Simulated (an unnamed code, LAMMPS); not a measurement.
Crystalline Si, 1000 atoms, one frame of classical dynamics at 100 K, cell scaled from the potential's lattice parameter to the PBE one and held. Cell 27.35 × 27.35 × 27.35 Å, Si1000, 1000 atoms. Prepared with modified Tersoff potential of Kumagai et al. (Si.tersoff.mod) run with LAMMPS: 30 ps at 100 K at fixed volume, last frame. 

Basis: localised support functions (accuracy medium) on a full density matrix. k-points: zone centre alone; occupations: Fermi-Dirac, 0.010 eV; spin polarisation not allowed. Spin-orbit coupling is left out.

**Question.** What energy, gap and bonding does PBE, support functions at accuracy medium on the grid of 420 eV (unnamed code) give?

**Answer.** 
* **energy of this one frame (with the electrons' smearing term) over the static perfect crystal, per atom**: 9 meV/atom
* **Kohn-Sham gap of the cell on its k-mesh**: 0.58 eV
* **coordination (neighbours within 2.810 Å)**: 100.0 % 4-fold
* **Si-Si bonds, mean ± spread**: 2.369 ± 0.026 Å
* **bond angles, mean ± spread**: 109.5° ± 1.5°
* **pressure (static part)**: 0.08 GPa
